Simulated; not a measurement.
## Response to strain in Ge

Take Ge in the diamond structure (space group Fd-3m, No. 227) as the base.

```yaml
crystal:
  lattice:
    - [0.00000, 2.88084, 2.88084]
    - [2.88084, 0.00000, 2.88084]
    - [2.88084, 2.88084, 0.00000]
  atoms:
    - { symbol: Ge, position: [0.00000, 0.00000, 0.00000] }
    - { symbol: Ge, position: [0.25000, 0.25000, 0.25000] }
```

Cartesian axes are those of the cell as printed.

Strains are applied to the cell and any free atomic positions relax; under biaxial strain the out-of-plane vector relaxes too.

All numbers come from PBE, without spin-orbit coupling.

Notes on the quantities. energy relative to the base: free energy F; pressure: mean of the normal stresses, compression positive.

| variant | volume per atom | energy relative to the base | pressure |
|---|---|---|---|
| base | 23.91 Å³ | 0 meV/atom | 0.0 GPa |
| biaxial strain −2.50 %, plane normal [111], relaxed out of plane | ? | +15 meV/atom | 2.7 GPa |
| biaxial strain −2.08 %, plane normal [111], relaxed out of plane | 23.10 Å³ | +10 meV/atom | 2.2 GPa |
| biaxial strain −1.67 %, plane normal [111], relaxed out of plane | 23.26 Å³ | +6.3 meV/atom | 1.8 GPa |
| biaxial strain −1.25 %, plane normal [111], relaxed out of plane | 23.42 Å³ | +3.5 meV/atom | 1.3 GPa |
| biaxial strain −0.83 %, plane normal [111], relaxed out of plane | 23.58 Å³ | +1.5 meV/atom | 0.8 GPa |
| biaxial strain −0.42 %, plane normal [111], relaxed out of plane | 23.74 Å³ | +0.4 meV/atom | 0.4 GPa |
| biaxial strain +0.42 %, plane normal [111], relaxed out of plane | ? | +0.4 meV/atom | -0.4 GPa |
| biaxial strain +1.25 %, plane normal [111], relaxed out of plane | 24.40 Å³ | ? | -1.1 GPa |
| biaxial strain +2.50 %, plane normal [111], relaxed out of plane | 24.90 Å³ | +13 meV/atom | -2.1 GPa |

Problem. What belongs in the blanks?

Solution. 
- biaxial strain −2.50 %, plane normal [111], relaxed out of plane, volume per atom: 22.94 Å³
- biaxial strain +0.42 %, plane normal [111], relaxed out of plane, volume per atom: 24.07 Å³
- biaxial strain +1.25 %, plane normal [111], relaxed out of plane, energy relative to the base: +3.2 meV/atom

Whether these cells are dynamically stable was not tested.
